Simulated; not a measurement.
# O on the 1x1 (0001) surface of hcp Co, ferromagnetic, one in a 2x1 cell, started at the site 'bridge Co-Co (span 2.5 Å)'

All values below come from PBE (plane waves to 420 eV, PAW).

Set-up: 9 atoms, 6.0 Å thick at the start under the adsorbate (thin: gaps and levels are the slab's own); mesh 7x14x1; 0.1 eV smearing; dipole correction on; 4 atoms held, the rest relaxed; held to the start's symmetry, so lower structures may exist; spin-polarised, no spin-orbit, no U, no dispersion correction. At the end it is bonded to 3 Co. In PBE it is, or lies within 0.03 eV of, the lowest of the starts that converged.

| Item | Value |
|---|---|
| adsorption energy against ½ O2(g) | -2.21 eV |
| work function of the top face | 6.06 eV |
| change of the work function | 1.09 eV |
| change of the step from the bottom to the top vacuum level, against the clean slab | 1.10 eV |
| energy released by relaxation | 1.11 eV |
| height of the binding atom over the mean of the host atoms within 0.3 Å of the top one | 1.095 Å |
| magnetic moment of the cell | 12.78 μB |
| nearest host atoms of the binding atom | two Co at 1.81 Å, one Co at 1.85 Å |
| largest move of a host atom | 0.10 Å |
| note | in the relaxation the adsorbate left its starting site by 0.7 Å |
| cost | around 12 core-minutes (rough) |

A negative adsorption energy means that the adsorbate is more stable on the surface than in its reference.
